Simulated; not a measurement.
A structure of (CdS)2/(CdSe)8 zinc blende (001) superlattice on CdS (CdS and CdSe held in this type, which need not be the stable form) off equilibrium:

```yaml
crystal:
  lattice:
    - [4.19022, 0.00000, 0.00000]
    - [0.00000, 4.19022, 0.00000]
    - [0.00000, 0.00000, 31.45786]
  atoms:
    - { symbol: Cd, position: [0.00000, 0.00000, 0.00000] }
    - { symbol: S, position: [0.50000, 0.00000, 0.04709] }
    - { symbol: Cd, position: [0.50000, 0.50000, 0.09418] }
    - { symbol: S, position: [0.00000, 0.50000, 0.14127] }
    - { symbol: Cd, position: [0.00000, 0.00000, 0.18836] }
    - { symbol: Se, position: [0.50000, 0.00000, 0.23908] }
    - { symbol: Cd, position: [0.50000, 0.50000, 0.28981] }
    - { symbol: Se, position: [0.00000, 0.50000, 0.34054] }
    - { symbol: Cd, position: [0.00000, 0.00000, 0.39127] }
    - { symbol: Se, position: [0.50000, 0.00000, 0.44199] }
    - { symbol: Cd, position: [0.50000, 0.50000, 0.49272] }
    - { symbol: Se, position: [0.00000, 0.50000, 0.54345] }
    - { symbol: Cd, position: [0.00000, 0.00000, 0.59418] }
    - { symbol: Se, position: [0.50000, 0.00000, 0.64491] }
    - { symbol: Cd, position: [0.50000, 0.50000, 0.69563] }
    - { symbol: Se, position: [0.00000, 0.50000, 0.74636] }
    - { symbol: Cd, position: [0.00000, 0.00000, 0.79709] }
    - { symbol: Se, position: [0.50000, 0.00000, 0.84782] }
    - { symbol: Cd, position: [0.50000, 0.50000, 0.89854] }
    - { symbol: Se, position: [0.00000, 0.50000, 0.94927] }
```

Calculation: PBE (plane waves to 420 eV, PAW). Scalar-relativistic, without spin–orbit coupling. Its k-point mesh 6×6×1, Fermi–Dirac width 0.01 eV.

Task: What forces act on the atoms (eV/Å, in the order given), and what is the pressure?

Result: 
```
atom     Fx     Fy      Fz
----  -----  -----  ------
Cd1   0.000  0.000   0.155
S2    0.000  0.000   0.025
Cd3   0.000  0.000   0.000
S4    0.000  0.000  -0.025
Cd5   0.000  0.000  -0.155
Se6   0.000  0.000  -0.017
Cd7   0.000  0.000  -0.011
Se8   0.000  0.000   0.000
Cd9   0.000  0.000   0.000
Se10  0.000  0.000   0.000
Cd11  0.000  0.000   0.000
Se12  0.000  0.000   0.000
Cd13  0.000  0.000   0.000
Se14  0.000  0.000   0.000
Cd15  0.000  0.000   0.000
Se16  0.000  0.000   0.000
Cd17  0.000  0.000   0.000
Se18  0.000  0.000   0.000
Cd19  0.000  0.000   0.011
Se20  0.000  0.000   0.017
```

Pressure: 2.38 GPa.
